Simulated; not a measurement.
Consider GaAs in the zinc blende structure (space group F-43m, No. 216; a = 5.7456 Å). Axes: x, y, z lie along the cube axes.

The values are results of PBE (plane waves to 420 eV, PAW, spin-orbit coupling left out), not measurements.

The change: tensile biaxial strain of 0.83 % in the plane normal to [111], as in epitaxy on a mismatched substrate; the out-of-plane cell vector and the atoms relax.

Task: What does the calculation give for the out-of-plane strain, in-plane stress and energy relative to the base after the change?

Result: The out-of-plane strain amounts to -0.33 %; the mean in-plane stress (compression positive) is -1.1 GPa; the energy grows by 1.4 meV/atom.

Stability against distortions was not tested.

The program is an electronic-structure code.
